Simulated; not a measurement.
4H silicon carbide: the defect B on the Si site + 1 H

The numbers are results of PBE, PAW (plane waves to 420 eV), not measurements. Set-up: 96-site cell; 2×2×2 shifted k-points; start: the Si(k) site; H antibonding at the neighbour; not converged in cell size; flagged in the runs: a host whose relaxation on this sampling wasn't shown to rest.

Neighbours after relaxation, in Å: of the B atom: C 1.65, C 1.65, C 1.65, C 2.70, Si 2.74, Si 2.74, Si 2.75; of the H atom: C 1.11, Si 1.97, Si 2.06, Si 2.06, C 2.16, C 2.16.

Formation energies E_f are those of the neutral cell. Chemical conditions: C-rich (Δμ(Si) = -0.41 eV, Δμ(H) = -0.32 eV, Δμ(B) = -0.13 eV, bounded by CH4 molecule, B4C (Cm); only phases computed here count, gases as isolated molecules at 0 K); Si-rich (Δμ(Si) = 0.00 eV, Δμ(H) = -0.22 eV, Δμ(B) = -0.023 eV, bounded by CH4 molecule, B4C (Cm); only phases computed here count, gases as isolated molecules at 0 K). Reference phases: B: alpha boron, H: H2 molecule in a box, Si: silicon.

```tsv
charge	moment (μB)	largest move off a lattice site (Å)	E_f, C-rich (eV)	E_f, Si-rich (eV)
0	not spin-polarised	0.44	2.62	2.82
```

Not the lowest form: the same atoms on another site or from another start ended lower, by 1.01 eV at charge 0. The formation energies above are those of this configuration alone.

Flagged in the runs: a host whose relaxation on this sampling wasn't shown to rest.
